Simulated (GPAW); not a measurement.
# Input and output of a self-consistent single point for Sb (P-1, 2 atoms in the cell) (GPAW)

Method: LDA (Perdew-Wang 92), GPAW PAW datasets LDA (gpaw-data 1.0.1) (plane waves; GPAW).

This input was run:

```python
from ase import Atoms
from ase.units import GPa
from gpaw import GPAW, PW

atoms = Atoms(['Sb', 'Sb'],
              cell=[[2.177065, 1.256929, 3.829880],
                    [-2.177065, 1.256929, 3.829880],
                    [0.000000, -2.513858, 3.829880]],
              scaled_positions=[[0.278274, 0.277256, 0.261940],
                                [0.721726, 0.722744, 0.738060]],
              pbc=True)

calc = GPAW(mode=PW(550),
            xc='LDA',
            kpts=(5, 5, 5),
            occupations={'name': 'methfessel-paxton', 'width': 0.2, 'order': 1},
            nbands=-6,
            convergence={'forces': 0.001},
            symmetry={'symmorphic': False, 'tolerance': 0.0005},
            maxiter=120,
            txt='-')

atoms.calc = calc

energy = atoms.get_potential_energy()
print('Energy (eV):', round(energy, 6))
forces = atoms.get_forces()
print('Forces (eV/Ang):')
print(forces.round(5))
stress = atoms.get_stress()
print('Stress (GPa, Voigt):', (stress / GPa).round(4))
```

Output (repeated stretches shortened):

```
Input parameters:
  convergence: {forces: 0.001}
  kpts: [5 5 5]
  maxiter: 120
  mode: {ecut: 550.0,
         name: pw}
  nbands: -6
  occupations: {name: methfessel-paxton,
                order: 1,
                width: 0.2}
  symmetry: {symmorphic: False,
             tolerance: 0.0005}

species:
  Sb:
    name: Antimony
    Z: 51.0
    valence: 15
    core: 36
    charge: 0.0
    file: Sb.LDA.gz

    # Using partial waves for Sb as LCAO basis

Reference energy: -352264.872612  # eV

Spin-paired calculation

Convergence criteria:
 Maximum [total energy] change in last 3 cyles: 0.0005 eV / valence electron
 Maximum integral of absolute [dens]ity change: 0.0001 electrons / valence electron
 Maximum integral of absolute [eigenst]ate change: 4e-08 eV^2 / valence electron
 Maximum change in the atomic [forces] across last 2 cycles: 0.001 eV/Ang OR
Maximum error relative to the maximum force is below inf
 Maximum number of scf [iter]ations: 120

Symmetries present (total): 2
Symmetries with fractional translations: 0
125 k-points: 5 x 5 x 5 Monkhorst-Pack grid
63 k-points in the irreducible part of the Brillouin zone
       k-points in crystal coordinates                weights
   0:     0.00000000    0.00000000    0.00000000          1/125
   1:     0.00000000    0.00000000    0.20000000          2/125
   2:     0.00000000    0.00000000    0.40000000          2/125
   [... 7 lines left out ...]
          ...
  62:     0.40000000    0.40000000    0.40000000          2/125

Wave functions: Plane wave expansion
  Cutoff energy: 550.000 eV
  Number of coefficients (min, max): 1824, 1863
  Pulay-stress correction: 0.000000 eV/Ang^3 (de/decut=0.000000)

Occupation numbers: Methfessel-Paxton:
  width: 0.2000  # eV
  order: 1

Eigensolver

Densities:
  Coarse grid: 25*25*25 grid
  Fine grid: 50*50*50 grid
  Total Charge: 0.000000

Density mixing:
  Method: separate
  Backend: pulay
  Linear mixing parameter: 0.05
  old densities: 5
  Damping of long wavelength oscillations: 50

Hamiltonian:
  XC and Coulomb potentials evaluated on a 50*50*50 grid
  External potential:
    NoExternalPotential

Number of atoms: 2
Number of atomic orbitals: 18
Number of bands in calculation: 21
Number of valence electrons: 30
Bands to converge: occupied

Density initialized from atomic densities
  18 bands from LCAO basis set
  3 bands from random numbers

Atomic positions and initial magnetic moments

Positions:
   0 Sb     0.002216    0.039782    3.130812    ( 0.0000,  0.0000,  0.0000)
   1 Sb    -0.002216   -0.039782    8.358828    ( 0.0000,  0.0000,  0.0000)

Unit cell:
           periodic     x           y           z      points  spacing
  1. axis:    yes    2.177065    1.256929    3.829880    25     0.1433
  2. axis:    yes   -2.177065    1.256929    3.829880    25     0.1433
  3. axis:    yes    0.000000   -2.513858    3.829880    25     0.1433

  Lengths:   4.581208   4.581208   4.581208
  Angles:   56.746880  56.746880  56.746882

Effective grid spacing dv^(1/3) = 0.1591

     iter     time        total  log10-change:
                         energy   eigst   dens  force
iter:   1 --:--:--   -10.138827
iter:   2 --:--:--   -10.212678   -0.37  -1.69
iter:   3 --:--:--   -10.217817   -1.41  -1.70
iter:   4 --:--:--   -10.201394   -2.16  -1.75
iter:   5 --:--:--   -10.201441   -3.17  -2.88
iter:   6 --:--:--   -10.202731c  -3.78  -2.85
iter:   7 --:--:--   -10.200610c  -3.97  -2.75
iter:   8 --:--:--   -10.200671c  -5.31  -3.20
iter:   9 --:--:--   -10.200592c  -4.83  -3.26
iter:  10 --:--:--   -10.200564c  -6.07  -3.70
iter:  11 --:--:--   -10.200554c  -6.27  -3.89
iter:  12 --:--:--   -10.200554c  -6.42  -4.04c
iter:  13 --:--:--   -10.200553c  -7.96c -4.62c
iter:  14 --:--:--   -10.200555c  -7.38  -4.61c
iter:  15 --:--:--   -10.200553c  -6.82  -4.56c
iter:  16 --:--:--   -10.200553c  -7.86c -4.63c -2.40
iter:  17 --:--:--   -10.200553c  -8.56c -4.86c -2.94
iter:  18 --:--:--   -10.200553c  -8.42c -5.03c -2.72
iter:  19 --:--:--   -10.200553c  -9.42c -5.16c -3.03c

Converged after 19 iterations.

Dipole moment: (0.000000, -0.000000, -0.000000) |e|*Ang

Energy contributions relative to reference atoms: (reference = -352264.872612)

Kinetic:         -2.144141
Potential:       +0.287636
External:        +0.000000
XC:              -8.726205
Entropy (-ST):   +0.000964
Local:           +0.381515
SIC:             +0.000000
--------------------------
Free energy:    -10.200232
Extrapolated:   -10.200553

Showing only first 2 kpts
 Kpt  Band  Eigenvalues  Occupancy
  0    13      4.37866    2.00000
  0    14      4.42801    2.00000
  0    15      7.65572   -0.00000
  0    16      8.39470   -0.00000

  1    13      4.24243    2.00000
  1    14      4.87860    2.00000
  1    15      7.50507   -0.00000
  1    16      7.96913   -0.00000

Fermi level: 6.16476

Gap: 0.238 eV
Transition (v -> c):
  (s=0, k=32, n=14, [0.20, 0.20, 0.40]) -> (s=0, k=50, n=15, [0.40, 0.00, 0.00])
Direct/indirect transitions are different
Direct gap: 0.605 eV
Transition at: (s=0, k=32, n=14, [0.20, 0.20, 0.40])
Energy (eV): -10.200553

Forces in eV/Ang:
  0 Sb   -0.01260   -0.29490   -0.41686
  1 Sb    0.01260    0.29490    0.41686

Stress tensor:
     0.015530     0.000156    -0.000349
     0.000156     0.006514    -0.007510
    -0.000349    -0.007510     0.012463
Stress (GPa, Voigt): [ 2.4881  1.0436  1.9968 -1.2033 -0.056   0.0249]
```

The run converged in 19 iterations. GPAW prints stress with tension positive.

The starting cell comes from a database of computed structures (which also holds hypothetical and non-ambient phases and stackings), without a prior relaxation at this level. Its atoms were displaced at random from the sites of space group no. 166. Spin-orbit coupling is off. The log's line on a gap gives a spacing of levels on this mesh, which the program prints for metals too.

Cost on one core of a shared machine: roughly 90 s.
